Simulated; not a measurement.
Cubic perovskite TlCdF3 was calculated with LDA (plane waves, PAW).

Numerical settings: plane-wave cutoff 520 eV, 8×8×8 k mesh, Fermi–Dirac smearing 0.01 eV, scalar-relativistic PAW data made under PBE.

Computed at the level's own relaxed cell.

### Question
What does this level give for the band gap, Γ–Γ gap and bulk modulus?

### Answer

- band gap: 3.47 eV
- Γ–Γ gap: 6.87 eV
- bulk modulus: 80.3 GPa

Note: the volume lies 5 % below that of the published cell.

Spin–orbit coupling is not included; with these elements it can move the gap by several tenths of an eV or more.

Computed values are for the static lattice.
